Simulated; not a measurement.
```
CELL_PARAMETERS angstrom
     18.50000     0.00000     0.00000
      0.00000    18.50000     0.00000
      0.00000     0.00000     3.29212
ATOMIC_POSITIONS crystal
  Ni 0.31552 0.50000 0.00000
  Ni 0.40554 0.40554 0.00000
  Ni 0.40240 0.50000 0.50000
  Ni 0.40554 0.59446 0.00000
  Ni 0.50000 0.31552 0.00000
  Ni 0.50000 0.40240 0.50000
  Ni 0.50000 0.50000 0.00000
  Ni 0.50000 0.59760 0.50000
  Ni 0.50000 0.68448 0.00000
  Ni 0.59446 0.40554 0.00000
  Ni 0.59760 0.50000 0.50000
  Ni 0.59446 0.59446 0.00000
  Ni 0.68448 0.50000 0.00000
```

Computed with PBE (plane waves to 420 eV, PAW). Mesh 1×1×18. Collinear spin, started with parallel moments, and moments remain. One-dimensional cell, images about 11 Å apart. A model structure. It keeps the symmetry and period of its start, so it need not be a minimum against all distortions. No Hubbard term is applied. Fermi–Dirac width 0.05 eV. Buckling under compression is shut out by symmetry and the short period.

Problem. Say what this body is, and give its properties.

Solution. Bare Ni wire along [100], 13 atoms a period. An idealised model, cut from the bulk lattice.
largest distance between nuclei across the axis: 6.83 Å
energy over the bulk Ni: +1004 meV/atom
net spin moment: 10.25 μB a period
PBE gap: none (under 0.01 eV)
work function (PBE): 4.06 eV
axial stiffness dF/dε: 12 nN
